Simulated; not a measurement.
Structure of amorphous Si₂₄O₄₈C (periodic cell): The frame is taken from the quench, at a set temperature of 300 K (mean kinetic temperature of the stretch 358 K), run with the CHGNet potential and a short-range wall. O atoms were pushed apart under 1.9 Å during the dynamics, to hinder bonds among them. The volume is set by the preparation, not predicted. It is a model cell: composition and starting density were chosen by hand, and all elements were melted together. The stretch lasted under a few ps.

```
CELL_PARAMETERS angstrom
     10.31487     0.00000     0.00000
      0.00000    10.31487     0.00000
      0.00000     0.00000    10.31487
ATOMIC_POSITIONS crystal
  Si 0.91814 0.99749 0.06029
  Si 0.85838 0.62936 0.60109
  Si 0.11238 0.98357 0.27815
  Si 0.50374 0.25377 0.13097
  Si 0.42271 0.69249 0.12670
  Si 0.43435 0.37589 0.62320
  Si 0.41844 0.98181 0.20642
  Si 0.99743 0.37382 0.67039
  Si 0.99070 0.83720 0.48082
  Si 0.22499 0.51635 0.76293
  Si 0.53126 0.89989 0.68886
  Si 0.32500 0.14146 0.71839
  Si 0.96008 0.21620 0.40149
  Si 0.18167 0.40236 0.05189
  Si 0.72935 0.60542 0.33949
  Si 0.29734 0.77591 0.84477
  Si 0.46560 0.47721 0.31674
  Si 0.87577 0.28624 0.93838
  Si 0.09480 0.96392 0.71875
  Si 0.60710 0.36422 0.86850
  Si 0.94534 0.44533 0.18758
  Si 0.67976 0.86936 0.42261
  Si 0.82376 0.87606 0.80186
  Si 0.72284 0.09594 0.27560
  O  0.84318 0.73433 0.71656
  O  0.81161 0.15347 0.39050
  O  0.56033 0.33831 0.71742
  O  0.32461 0.72438 0.00073
  O  0.06373 0.98352 0.12349
  O  0.18370 0.88871 0.82798
  O  0.42433 0.34908 0.22884
  O  0.86235 0.88801 0.95667
  O  0.12889 0.44205 0.66585
  O  0.26736 0.98833 0.26144
  O  0.61328 0.50907 0.28315
  O  0.33740 0.25485 0.60021
  O  0.98144 0.26959 0.54850
  O  0.73301 0.27730 0.87855
  O  0.88091 0.47948 0.65588
  O  0.67407 0.92407 0.76520
  O  0.56790 0.85735 0.53808
  O  0.86681 0.39662 0.05229
  O  0.08466 0.49627 0.13275
  O  0.93837 0.97592 0.74889
  O  0.98344 0.67828 0.51395
  O  0.06772 0.10704 0.36441
  O  0.05278 0.84938 0.33504
  O  0.53783 0.59892 0.06343
  O  0.69611 0.70963 0.94946
  O  0.43521 0.02940 0.68239
  O  0.44405 0.10147 0.10867
  O  0.50294 0.31147 0.98378
  O  0.60366 0.99589 0.33239
  O  0.91237 0.14340 0.99423
  O  0.97371 0.30970 0.81671
  O  0.73984 0.60745 0.49737
  O  0.46014 0.43885 0.47159
  O  0.46484 0.84038 0.17671
  O  0.81253 0.01011 0.17969
  O  0.10572 0.90562 0.57322
  O  0.62804 0.51956 0.87984
  O  0.43491 0.80252 0.76211
  O  0.20305 0.66846 0.77664
  O  0.65245 0.22087 0.18783
  O  0.86678 0.56146 0.26763
  O  0.83421 0.89308 0.47722
  O  0.69230 0.75602 0.31303
  O  0.37179 0.59445 0.25243
  O  0.36984 0.50086 0.70727
  O  0.16917 0.10210 0.70472
  O  0.20592 0.45222 0.90874
  O  0.97222 0.32922 0.29159
  C  0.62198 0.61972 0.96002
```

All values below come from PBE, scalar-relativistic without spin-orbit coupling (plane waves to 420 eV, PAW). Sampling: the zone centre alone; Fermi-Dirac width 0.02 eV; no spin polarisation.

Question: What static pressure (without the ions' kinetic part) does the frame have on this sampling and cutoff?

Answer: -2.16 GPa

Question: Give the DFT forces beside those of the CHGNet potential, and the mean absolute difference of the components.

Answer: 
```json
[
 {"atom": "Si1", "Fx": "-0.70", "Fy": "1.37", "Fz": "-0.55", "Fx CHGNet": "-0.66", "Fy CHGNet": "1.01", "Fz CHGNet": "-0.76"},
 {"atom": "Si2", "Fx": "0.82", "Fy": "-1.57", "Fz": "0.28", "Fx CHGNet": "0.75", "Fy CHGNet": "-1.37", "Fz CHGNet": "0.33"},
 {"atom": "Si3", "Fx": "-0.47", "Fy": "0.09", "Fz": "-1.76", "Fx CHGNet": "-0.57", "Fy CHGNet": "-0.06", "Fz CHGNet": "-1.60"},
 {"atom": "Si4", "Fx": "0.81", "Fy": "-1.07", "Fz": "-0.45", "Fx CHGNet": "1.04", "Fy CHGNet": "-1.28", "Fz CHGNet": "-0.25"},
 {"atom": "Si5", "Fx": "-1.02", "Fy": "-0.34", "Fz": "-0.24", "Fx CHGNet": "-0.63", "Fy CHGNet": "-0.38", "Fz CHGNet": "-0.35"},
 {"atom": "Si6", "Fx": "0.14", "Fy": "1.68", "Fz": "-0.42", "Fx CHGNet": "0.48", "Fy CHGNet": "2.17", "Fz CHGNet": "-0.81"},
 {"atom": "Si7", "Fx": "-1.72", "Fy": "1.97", "Fz": "1.43", "Fx CHGNet": "-1.22", "Fy CHGNet": "1.40", "Fz CHGNet": "0.97"},
 {"atom": "Si8", "Fx": "-4.14", "Fy": "-2.50", "Fz": "0.38", "Fx CHGNet": "-4.24", "Fy CHGNet": "-2.20", "Fz CHGNet": "0.26"},
 {"atom": "Si9", "Fx": "0.16", "Fy": "-0.94", "Fz": "-0.04", "Fx CHGNet": "0.08", "Fy CHGNet": "-0.97", "Fz CHGNet": "0.08"},
 {"atom": "Si10", "Fx": "0.56", "Fy": "-0.99", "Fz": "1.11", "Fx CHGNet": "0.33", "Fy CHGNet": "-0.43", "Fz CHGNet": "0.91"},
 {"atom": "Si11", "Fx": "0.54", "Fy": "2.27", "Fz": "-0.23", "Fx CHGNet": "1.22", "Fy CHGNet": "1.35", "Fz CHGNet": "0.05"},
 {"atom": "Si12", "Fx": "0.28", "Fy": "0.47", "Fz": "1.28", "Fx CHGNet": "-0.04", "Fy CHGNet": "-0.18", "Fz CHGNet": "-0.39"},
 {"atom": "Si13", "Fx": "-0.38", "Fy": "0.48", "Fz": "0.24", "Fx CHGNet": "-0.34", "Fy CHGNet": "0.33", "Fz CHGNet": "0.28"},
 {"atom": "Si14", "Fx": "1.14", "Fy": "-2.37", "Fz": "1.00", "Fx CHGNet": "0.71", "Fy CHGNet": "-1.10", "Fz CHGNet": "0.59"},
 {"atom": "Si15", "Fx": "0.61", "Fy": "-1.29", "Fz": "-0.60", "Fx CHGNet": "0.42", "Fy CHGNet": "-1.22", "Fz CHGNet": "-0.51"},
 {"atom": "Si16", "Fx": "-0.70", "Fy": "0.30", "Fz": "0.23", "Fx CHGNet": "-0.38", "Fy CHGNet": "0.19", "Fz CHGNet": "0.41"},
 {"atom": "Si17", "Fx": "-1.27", "Fy": "-1.19", "Fz": "0.55", "Fx CHGNet": "-1.03", "Fy CHGNet": "-0.52", "Fz CHGNet": "0.55"},
 {"atom": "Si18", "Fx": "0.95", "Fy": "-1.20", "Fz": "-0.02", "Fx CHGNet": "0.91", "Fy CHGNet": "-1.18", "Fz CHGNet": "-0.04"},
 {"atom": "Si19", "Fx": "0.46", "Fy": "0.84", "Fz": "0.56", "Fx CHGNet": "-0.05", "Fy CHGNet": "0.05", "Fz CHGNet": "0.59"},
 {"atom": "Si20", "Fx": "-2.48", "Fy": "-1.70", "Fz": "-0.22", "Fx CHGNet": "-1.82", "Fy CHGNet": "-0.89", "Fz CHGNet": "-0.10"},
 {"atom": "Si21", "Fx": "-0.72", "Fy": "0.24", "Fz": "-0.08", "Fx CHGNet": "-1.14", "Fy CHGNet": "0.20", "Fz CHGNet": "0.09"},
 {"atom": "Si22", "Fx": "-0.01", "Fy": "0.72", "Fz": "0.65", "Fx CHGNet": "0.14", "Fy CHGNet": "0.59", "Fz CHGNet": "0.64"},
 {"atom": "Si23", "Fx": "-0.30", "Fy": "-0.55", "Fz": "-0.73", "Fx CHGNet": "-0.23", "Fy CHGNet": "-0.67", "Fz CHGNet": "-0.68"},
 {"atom": "Si24", "Fx": "-1.11", "Fy": "1.57", "Fz": "-2.00", "Fx CHGNet": "-1.08", "Fy CHGNet": "1.35", "Fz CHGNet": "-1.90"},
 {"atom": "O25", "Fx": "-0.42", "Fy": "1.08", "Fz": "1.23", "Fx CHGNet": "-0.39", "Fy CHGNet": "1.05", "Fz CHGNet": "1.16"},
 {"atom": "O26", "Fx": "0.31", "Fy": "0.55", "Fz": "0.36", "Fx CHGNet": "0.25", "Fy CHGNet": "0.46", "Fz CHGNet": "0.35"},
 {"atom": "O27", "Fx": "-0.56", "Fy": "0.39", "Fz": "-0.48", "Fx CHGNet": "-0.77", "Fy CHGNet": "0.21", "Fz CHGNet": "-0.53"},
 {"atom": "O28", "Fx": "0.25", "Fy": "0.49", "Fz": "-0.58", "Fx CHGNet": "0.00", "Fy CHGNet": "0.42", "Fz CHGNet": "-0.62"},
 {"atom": "O29", "Fx": "-0.75", "Fy": "-0.19", "Fz": "0.15", "Fx CHGNet": "-0.64", "Fy CHGNet": "-0.10", "Fz CHGNet": "0.24"},
 {"atom": "O30", "Fx": "0.68", "Fy": "0.24", "Fz": "0.71", "Fx CHGNet": "0.60", "Fy CHGNet": "0.51", "Fz CHGNet": "0.61"},
 {"atom": "O31", "Fx": "0.41", "Fy": "-0.38", "Fz": "0.22", "Fx CHGNet": "0.05", "Fy CHGNet": "-0.46", "Fz CHGNet": "0.01"},
 {"atom": "O32", "Fx": "0.38", "Fy": "0.16", "Fz": "0.70", "Fx CHGNet": "0.40", "Fy CHGNet": "0.24", "Fz CHGNet": "0.86"},
 {"atom": "O33", "Fx": "2.67", "Fy": "1.47", "Fz": "-0.52", "Fx CHGNet": "2.84", "Fy CHGNet": "1.33", "Fz CHGNet": "-0.42"},
 {"atom": "O34", "Fx": "2.14", "Fy": "-0.37", "Fz": "-0.01", "Fx CHGNet": "2.60", "Fy CHGNet": "-0.21", "Fz CHGNet": "0.09"},
 {"atom": "O35", "Fx": "2.17", "Fy": "1.02", "Fz": "0.77", "Fx CHGNet": "1.97", "Fy CHGNet": "0.84", "Fz CHGNet": "0.61"},
 {"atom": "O36", "Fx": "0.39", "Fy": "-0.06", "Fz": "-0.25", "Fx CHGNet": "0.10", "Fy CHGNet": "-0.62", "Fz CHGNet": "0.66"},
 {"atom": "O37", "Fx": "0.05", "Fy": "0.17", "Fz": "0.09", "Fx CHGNet": "0.15", "Fy CHGNet": "0.10", "Fz CHGNet": "0.04"},
 {"atom": "O38", "Fx": "-0.13", "Fy": "-0.11", "Fz": "-0.13", "Fx CHGNet": "-0.16", "Fy CHGNet": "-0.17", "Fz CHGNet": "-0.09"},
 {"atom": "O39", "Fx": "-0.22", "Fy": "1.44", "Fz": "-0.23", "Fx CHGNet": "-0.19", "Fy CHGNet": "1.29", "Fz CHGNet": "-0.22"},
 {"atom": "O40", "Fx": "-0.29", "Fy": "-0.24", "Fz": "-0.08", "Fx CHGNet": "-0.54", "Fy CHGNet": "-0.10", "Fz CHGNet": "-0.23"},
 {"atom": "O41", "Fx": "0.93", "Fy": "-0.41", "Fz": "-0.27", "Fx CHGNet": "0.68", "Fy CHGNet": "-0.19", "Fz CHGNet": "-0.26"},
 {"atom": "O42", "Fx": "0.63", "Fy": "0.30", "Fz": "1.11", "Fx CHGNet": "0.67", "Fy CHGNet": "0.36", "Fz CHGNet": "1.19"},
 {"atom": "O43", "Fx": "-1.07", "Fy": "1.37", "Fz": "0.54", "Fx CHGNet": "-0.41", "Fy CHGNet": "0.68", "Fz CHGNet": "0.40"},
 {"atom": "O44", "Fx": "0.33", "Fy": "-0.27", "Fz": "-0.42", "Fx CHGNet": "0.46", "Fy CHGNet": "-0.09", "Fz CHGNet": "-0.46"},
 {"atom": "O45", "Fx": "-0.17", "Fy": "1.14", "Fz": "0.04", "Fx CHGNet": "-0.06", "Fy CHGNet": "1.16", "Fz CHGNet": "-0.01"},
 {"atom": "O46", "Fx": "-0.17", "Fy": "-0.02", "Fz": "0.11", "Fx CHGNet": "-0.09", "Fy CHGNet": "0.05", "Fz CHGNet": "0.09"},
 {"atom": "O47", "Fx": "-0.07", "Fy": "0.08", "Fz": "0.50", "Fx CHGNet": "-0.04", "Fy CHGNet": "0.05", "Fz CHGNet": "0.44"},
 {"atom": "O48", "Fx": "0.55", "Fy": "0.71", "Fz": "-1.28", "Fx CHGNet": "0.18", "Fy CHGNet": "0.47", "Fz CHGNet": "-0.57"},
 {"atom": "O49", "Fx": "-1.10", "Fy": "0.09", "Fz": "0.38", "Fx CHGNet": "-0.79", "Fy CHGNet": "0.06", "Fz CHGNet": "0.36"},
 {"atom": "O50", "Fx": "1.02", "Fy": "-0.68", "Fz": "-0.62", "Fx CHGNet": "0.15", "Fy CHGNet": "0.38", "Fz CHGNet": "-0.25"},
 {"atom": "O51", "Fx": "-0.09", "Fy": "0.33", "Fz": "0.42", "Fx CHGNet": "-0.07", "Fy CHGNet": "0.15", "Fz CHGNet": "0.95"},
 {"atom": "O52", "Fx": "1.06", "Fy": "0.82", "Fz": "-0.65", "Fx CHGNet": "0.76", "Fy CHGNet": "0.77", "Fz CHGNet": "-0.73"},
 {"atom": "O53", "Fx": "1.70", "Fy": "0.14", "Fz": "0.47", "Fx CHGNet": "1.01", "Fy CHGNet": "0.21", "Fz CHGNet": "0.04"},
 {"atom": "O54", "Fx": "0.26", "Fy": "-0.29", "Fz": "0.16", "Fx CHGNet": "0.22", "Fy CHGNet": "-0.15", "Fz CHGNet": "0.14"},
 {"atom": "O55", "Fx": "0.31", "Fy": "0.42", "Fz": "-0.66", "Fx CHGNet": "0.41", "Fy CHGNet": "0.39", "Fz CHGNet": "-0.62"},
 {"atom": "O56", "Fx": "-0.30", "Fy": "-0.17", "Fz": "0.41", "Fx CHGNet": "-0.32", "Fy CHGNet": "-0.16", "Fz CHGNet": "0.24"},
 {"atom": "O57", "Fx": "-0.26", "Fy": "0.00", "Fz": "0.63", "Fx CHGNet": "-0.27", "Fy CHGNet": "-0.25", "Fz CHGNet": "0.95"},
 {"atom": "O58", "Fx": "0.15", "Fy": "-2.37", "Fz": "-0.70", "Fx CHGNet": "0.05", "Fy CHGNet": "-1.97", "Fz CHGNet": "-0.49"},
 {"atom": "O59", "Fx": "-0.05", "Fy": "-0.50", "Fz": "0.08", "Fx CHGNet": "-0.25", "Fy CHGNet": "-0.46", "Fz CHGNet": "0.19"},
 {"atom": "O60", "Fx": "-1.58", "Fy": "-1.26", "Fz": "-1.13", "Fx CHGNet": "-1.38", "Fy CHGNet": "-1.05", "Fz CHGNet": "-1.03"},
 {"atom": "O61", "Fx": "-0.04", "Fy": "0.68", "Fz": "-0.09", "Fx CHGNet": "-0.06", "Fy CHGNet": "-0.48", "Fz CHGNet": "-0.45"},
 {"atom": "O62", "Fx": "-1.35", "Fy": "-1.75", "Fz": "1.69", "Fx CHGNet": "-1.25", "Fy CHGNet": "-1.42", "Fz CHGNet": "1.35"},
 {"atom": "O63", "Fx": "0.28", "Fy": "-0.04", "Fz": "-0.18", "Fx CHGNet": "0.22", "Fy CHGNet": "-0.38", "Fz CHGNet": "-0.15"},
 {"atom": "O64", "Fx": "0.01", "Fy": "-1.22", "Fz": "1.10", "Fx CHGNet": "-0.01", "Fy CHGNet": "-1.14", "Fz CHGNet": "1.04"},
 {"atom": "O65", "Fx": "-0.74", "Fy": "-0.31", "Fz": "-0.37", "Fx CHGNet": "-0.48", "Fy CHGNet": "-0.40", "Fz CHGNet": "-0.46"},
 {"atom": "O66", "Fx": "-0.33", "Fy": "-0.22", "Fz": "-0.13", "Fx CHGNet": "-0.44", "Fy CHGNet": "-0.03", "Fz CHGNet": "-0.19"},
 {"atom": "O67", "Fx": "-0.50", "Fy": "0.36", "Fz": "-0.36", "Fx CHGNet": "-0.52", "Fy CHGNet": "0.53", "Fz CHGNet": "-0.31"},
 {"atom": "O68", "Fx": "0.87", "Fy": "1.39", "Fz": "-1.01", "Fx CHGNet": "0.65", "Fy CHGNet": "1.17", "Fz CHGNet": "-0.82"},
 {"atom": "O69", "Fx": "0.79", "Fy": "-1.19", "Fz": "-0.79", "Fx CHGNet": "0.82", "Fy CHGNet": "-1.41", "Fz CHGNet": "-0.81"},
 {"atom": "O70", "Fx": "-0.24", "Fy": "0.11", "Fz": "-0.19", "Fx CHGNet": "0.76", "Fy CHGNet": "0.69", "Fz CHGNet": "0.07"},
 {"atom": "O71", "Fx": "0.31", "Fy": "1.19", "Fz": "-2.03", "Fx CHGNet": "0.30", "Fy CHGNet": "0.66", "Fz CHGNet": "-1.44"},
 {"atom": "O72", "Fx": "-0.23", "Fy": "0.04", "Fz": "-0.06", "Fx CHGNet": "-0.17", "Fy CHGNet": "0.11", "Fz CHGNet": "-0.16"},
 {"atom": "C73", "Fx": "0.57", "Fy": "-0.39", "Fz": "0.98", "Fx CHGNet": "0.37", "Fy CHGNet": "0.71", "Fz CHGNet": "0.88"}
]
```
(forces in eV/Å)
Mean absolute difference 0.224 eV/Å against an r.m.s. DFT component of 0.92 eV/Å.
